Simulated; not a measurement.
A 73-atom cell of Ga on the Sn site + 1 H in rutile SnO2, charge 0, off equilibrium (a step of a relaxation). Computed with PBE, PAW (plane waves to 420 eV). 2×2×2 shifted k-points, no spin polarisation. The relaxation began from host sites, with small random moves. Other starts of this defect can end lower.

```
73
Lattice="9.655 0.000 0.000 0.000 9.655 0.000 0.000 0.000 9.715" Properties=species:S:1:pos:R:3 pbc="T T T"
Ga    -0.258     0.139    -0.167
Sn     2.384     2.408     1.609
O      0.923     3.894     1.615
O      1.420     1.383     0.032
O      3.330     3.317    -0.005
O      3.857     0.908     1.624
Sn    -0.048     0.048     3.229
Sn     2.418     2.421     4.865
O      0.928     3.891     4.863
O      1.450     1.495     3.236
O      3.345     3.334     3.233
O      3.878     0.920     4.847
Sn     0.011    -0.031     6.479
Sn     2.367     2.363     8.118
O      0.917     3.875     8.101
O      1.473     1.466     6.467
O      3.332     3.337     6.501
O      3.875     0.914     8.104
Sn    -0.011     4.827    -0.002
Sn     2.488     7.128     1.647
O      1.058     8.692     1.701
O      1.482     6.294     0.027
O      3.321     8.177     0.038
O      3.925     5.697     1.622
Sn    -0.007     4.819     3.240
Sn     2.400     7.242     4.867
O      0.926     8.729     4.829
O      1.493     6.275     3.251
O      3.398     8.112     3.252
O      3.884     5.752     4.853
Sn    -0.008     4.822     6.478
Sn     2.344     7.290     8.125
O      0.856     8.765     8.168
O      1.454     6.325     6.491
O      3.311     8.187     6.494
O      3.866     5.781     8.119
Sn     4.821    -0.006     0.002
Sn     7.259     2.384     1.599
O      5.775     3.867     1.609
O      6.299     1.477    -0.013
O      8.166     3.342    -0.015
O      8.743     0.885     1.529
Sn     4.824    -0.012     3.238
Sn     7.230     2.408     4.854
O      5.757     3.888     4.871
O      6.323     1.455     3.224
O      8.189     3.312     3.227
O      8.705     0.928     4.867
Sn     4.815    -0.004     6.476
Sn     7.214     2.429     8.073
O      5.746     3.898     8.083
O      6.266     1.497     6.463
O      8.152     3.366     6.461
O      8.661     0.962     8.027
Sn     4.837     4.805    -0.014
Sn     7.266     7.265     1.594
O      5.755     8.718     1.615
O      6.316     6.307    -0.003
O      8.191     8.224    -0.012
O      8.722     5.763     1.621
Sn     4.860     4.791     3.248
Sn     7.230     7.230     4.850
O      5.760     8.721     4.863
O      6.317     6.304     3.220
O      8.186     8.183     3.227
O      8.721     5.760     4.849
Sn     4.786     4.852     6.487
Sn     7.256     7.262     8.102
O      5.748     8.719     8.094
O      6.300     6.309     6.482
O      8.173     8.164     6.461
O      8.723     5.762     8.098
H      1.560    -0.312     1.114
```

Q: Which atoms (counted from 1) feel the largest forces, and how much energy is released by the end of this relaxation?

A: 
```
atom     Fx     Fy     Fz  size (eV/Å)
----  -----  -----  -----  -----------
O21    0.34   0.64  -0.99         1.23
H73   -0.16  -0.17   0.72         0.76
Ga1    0.08  -0.19   0.13         0.24
Sn13  -0.03   0.09   0.12         0.15
```
Relaxation lowers the energy by 0.20 eV.
